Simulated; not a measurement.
Band offset of AlAs/ZnSe (110) on AlAs by the potential line-up, from a (110) superlattice of 7 layers of AlAs and 7 of ZnSe (both in the zinc blende type), in-plane lattice that of AlAs; the cell holds Al7As7Zn7Se7. Offsets are the edge of ZnSe less that of AlAs.

Methods: PBE (plane waves to 420 eV, PAW); HSE06 (plane waves to 420 eV, PAW). Geometries and values that name no level are of the first. Spin–orbit coupling is left out; PBE gaps are too small against experiment. Its k-point mesh 6×4×1, Fermi–Dirac width 0.01 eV. HSE06 ran on meshes of its own (5×4×5); its edges and gaps are taken over the mesh and over extra points off it, mostly where PBE has its edges.

```csv
quantity (eV),AlAs,ZnSe
valence edge over the bulk's mean potential (HSE06),0.611,0.747
conduction edge over the same (HSE06),2.743,3.004
```

In the superlattice the mean electrostatic potential energy in ZnSe lies -0.759 eV against that in AlAs (PBE).

### Question
Work out the offsets and the type of alignment.

### Answer
Valence: 0.747 − (0.611) + (-0.759) = -0.62 eV. Conduction: 3.004 − (2.743) + (-0.759) = -0.50 eV. The junction is type II (staggered).
